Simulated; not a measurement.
Take TiO2 in the anatase structure (space group I4_1/amd, No. 141) as the base.

```
TiO2
1.0
   -1.89921     1.89921     4.85192
    1.89921    -1.89921     4.85192
    1.89921     1.89921    -4.85192
Ti O
2 4
Direct
  0.50000   0.50000   0.00000
  0.25000   0.75000   0.50000
  0.29360   0.29360   0.00000
  0.04360   0.54360   0.50000
  0.45640   0.95640   0.50000
  0.70640   0.70640   0.00000
```

Cartesian axes are those of the cell as printed.

Method: PBE/PAW, no spin-orbit coupling, earlier PAW set.

Strains are applied to the cell and any free atomic positions relax; under biaxial strain the out-of-plane vector relaxes too.

One change was made to it. Results:

```csv
quantity,base,after
band gap,2.13 eV,2.12 eV
"pressure (mean of the normal stresses, compression positive)",0.00 GPa,-1.11 GPa
energy relative to the base (free energy F),0 meV/atom,+0.2 meV/atom
```

**Question.** What was done to the base?
A) isotropic strain +0.20 %
B) biaxial strain −3.66 %, plane normal [001], relaxed out of plane
C) uniaxial strain ε_zz = +5.33 %
D) tensor shear ε_xy = −3.20 %
E) isotropic strain −5.69 %

**Answer.** A, isotropic strain +0.20 %. For comparison, the energy relative to the base in the other runs: tensor shear ε_xy = −3.20 % gives +8.9 meV/atom; uniaxial strain ε_zz = +5.33 % gives +19 meV/atom; isotropic strain −5.69 % gives +0.245 eV/atom; biaxial strain −3.66 %, plane normal [001], relaxed out of plane gives +25 meV/atom.

No phonon test of stability was made. The final runs are not spin-polarised.
